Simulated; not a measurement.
System: TbIn3 (Pm-3m, No. 221). Method: PBEsol (PAW).

Settings: plane-wave cutoff 500 eV, 12×12×12 k mesh, Fermi–Dirac smearing 0.1 eV, spin-polarised start, scalar-relativistic PAW data made under PBE.

Cell (relaxed at this level):

```
In3Tb
1.0
    4.56288     0.00000     0.00000
    0.00000     4.56288     0.00000
    0.00000     0.00000     4.56288
Tb In
1 3
Direct
  0.00000   0.00000   0.00000
  0.50000   0.00000   0.50000
  0.00000   0.50000   0.50000
  0.50000   0.50000   0.00000
```

### Question
Predict the magnetic moment (largest site, within a sphere).

### Answer

* **magnetic moment (largest site, within a sphere)**: 5.84 μB

The run finds no gap.

Note: the magnetic order was assumed, not searched for or taken from measurement; the 4f shell is treated without U or exact exchange, so its levels and filling can be wrong.

Moments are spin moments.

Spin–orbit coupling is not included.

It cost roughly 4 core-minutes of CPU time.
